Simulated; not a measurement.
The starting structures come from a database of crystals and need not be the phases stable at ambient conditions.

Tunnelling through a barrier is set by its complex band structure: the current falls as exp(−2κd) with the smallest κ.

Consider the following.

```xyz
6
Lattice="4.0004 0.0000 0.0000 0.0000 9.1425 0.0000 0.0000 0.0000 4.0004" Properties=species:S:1:pos:R:3 pbc="T T T"
Bi     2.0002     1.2367     0.0000
Bi     0.0000     7.9059     2.0002
I      0.0000     3.0692     2.0002
I      2.0002     6.0734     0.0000
O      0.0000     0.0000     0.0000
O      2.0002     0.0000     2.0002
```

The cell was relaxed by PBE-D3(BJ).

Transport runs along the normal of the first two printed cell vectors, the (100) plane of the conventional cell.

The gap is the functional's own, uncorrected, and κ follows it; spin-orbit coupling is left out. Mid-gap means the computed energy nearest the middle.

Problem. Give the band gap and the smallest decay constant κ at mid-gap that r2SCAN yields.

Solution. Gap 1.97 eV on a 8×4×8 mesh; κ = 0.179 1/Å, at (0.000, 0.250) of the in-plane reciprocal vectors. At the zone centre the slowest state has κ = 0.18 1/Å.
